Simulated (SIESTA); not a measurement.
```
YZnCuP2
1.0
    3.97527     0.00000     0.00000
   -1.98763     3.44268     0.00000
    0.00000     0.00000     6.56420
Y Zn Cu P
1 1 1 2
Direct
  0.33333   0.66667   0.99216
  0.00000   0.00000   0.37651
  0.66667   0.33333   0.63951
  0.66667   0.33333   0.25670
  0.00000   0.00000   0.74274
```

Method: SIESTA 5.4.2 with LDA PW92, numerical atomic orbitals DZP, PseudoDojo LDA standard norm-conserving potentials (rewritten from UPF to PSML).

The set-up and first iterations of a SIESTA log for YZnCuP2 (P3m1, 5 atoms in the cell):

```
reinit: Reading from file input.fdf

reinit: System Name: YZnCuP2
reinit: System Label: YZnCuP2

coor:   Atomic-coordinates input format  =     Fractional

siesta: Atomic coordinates (Bohr) and species
siesta:     -0.00000   4.33715  12.30725  1        1
siesta:      0.00000   0.00000   4.67043  2        2
siesta:      3.75609   2.16857   7.93283  3        3
siesta:      3.75609   2.16857   3.18424  4        4
siesta:      0.00000   0.00000   9.21335  4        5

siesta: System type = bulk

initatomlists: Number of atoms, orbitals, and projectors:      5    83    90

siesta: ******************** Simulation parameters ****************************
redata: Spin configuration                          = none
redata: Time-Reversal Symmetry                      = T
redata: Number of Atomic Species                    =        4
redata: Mesh Cutoff                                 =   400.0000 Ry
   [... lines left out ...]
diag: Parallel block-size                           = 64
diag: Parallel distribution                         =     1 x     1
diag: Used triangular part                          = Lower
diag: Absolute tolerance                            =  0.100E-15
diag: Orthogonalization factor                      =  0.100E-05
diag: Memory factor                                 =  1.0000

superc: Internal auxiliary supercell:     5 x     7 x     5  =     175
superc: Number of atoms, orbitals, and projectors:    875  14525  15750

                        Single-point calculation

superc: Internal auxiliary supercell:     5 x     7 x     5  =     175
superc: Number of atoms, orbitals, and projectors:    875  14525  15750

outcell: Unit cell vectors (Ang):
        3.975267    0.000000    0.000000
       -1.987634    3.442683    0.000000
        0.000000    0.000000    6.564198

outcell: Cell vector modules (Ang)   :    3.975267    3.975268    6.564198
outcell: Cell angles (23,13,12) (deg):     90.0000     90.0000    120.0000
outcell: Cell volume (Ang**3)        :     89.8349
new_DM -- step:     1
Initializing Density Matrix...

Attempting to read DM from file... Failed...
DM filled with atomic data:

InitMesh: MESH = 48 x 48 x 80 = 184320
InitMesh: Mesh cutoff (required, used) =   400.000   410.505 Ry

stepf: Methfessel-Paxton step function
       Using Hermite-Gauss polynomials of order  0
        iscf     Eharris(eV)        E_KS(eV)     FreeEng(eV)     dDmax    Ef(eV) dHmax(eV)
   scf:    1   -10554.563561   -11746.826533   -11746.876062  2.080200  0.054758159.001560
   scf:    2   -12202.154216   -12307.368776   -12307.386296  2.079266 -2.617632 24.072419
   scf:    3   -12329.554454   -12319.302798   -12319.302798  0.156572 -2.675281 16.312064
   scf:    4   -12329.641072   -12329.105834   -12329.110236  0.232285 -2.565208  5.758120
   scf:    5   -12327.105848   -12328.335289   -12328.356211  0.064161 -2.558025  8.226754
```

The only convergence test switched on is the change of the free energy, with a tolerance of 1.0E-12 eV. At most 150 iterations are allowed.

**Question.** How does the run end?

**Answer.** The run ended unconverged after 150 iterations. The density and energies had long settled to all printed digits, but a tolerance of 1.0E-12 eV lies below the rounding noise of a total energy this large, so the test was never met. SIESTA then stopped before its final analysis. The log goes on:

```
   [... 141 lines left out ...]
   scf:  147   -12329.897451   -12329.897451   -12329.907784  0.000000 -2.793307  0.000000
   scf:  148   -12329.897451   -12329.897451   -12329.907784  0.000000 -2.793307  0.000000
   scf:  149   -12329.897451   -12329.897451   -12329.907784  0.000000 -2.793307  0.000000
   scf:  150   -12329.897451   -12329.897451   -12329.907784  0.000000 -2.793307  0.000000
SCF_NOT_CONV: SCF did not converge in maximum number of steps (required).
SCF_NOT_CONV: SCF did not converge in maximum number of steps (required).
Geom step, scf iteration, dDmax, dHmax:    0   150      0.000000     0.000000
Geom step, scf iteration, dDmax, dHmax:    0   150      0.000000     0.000000

ABNORMAL_TERMINATION
ABNORMAL_TERMINATION
Stopping Program from Node:    0
Stopping Program from Node:    0
```

The starting cell comes from a database of computed structures (which also holds hypothetical and non-ambient phases and stackings), without a prior relaxation at this level. Its lattice was rescaled by up to half a per cent. One atom was moved a little off its site on purpose. Values carry the incompleteness of an atom-centred basis.

The run was DFT, LDA PW92, numerical atomic orbitals DZP, PseudoDojo LDA standard norm-conserving potentials (rewritten from UPF to PSML). Main settings of its input:

```
key                                      value
---------------------  -----------------------
XC.functional                              LDA
XC.authors                                PW92
potentials             PseudoDojo LDA standard
PAO.BasisSize                              DZP
PAO.EnergyShift                        0.01 Ry
MeshCutoff                              400 Ry
kgrid.MonkhorstPack                      3 3 2
OccupationFunction                          MP
OccupationMPOrder                            0
ElectronicTemperature                  100 meV
MaxSCFIterations                           150
SCF.DM.Converge                          false
SCF.H.Converge                           false
SCF.FreeE.Converge                        true
SCF.FreeE.Tolerance                 1.0E-12 eV
SCF.Mixer.Method                       Broyden
```
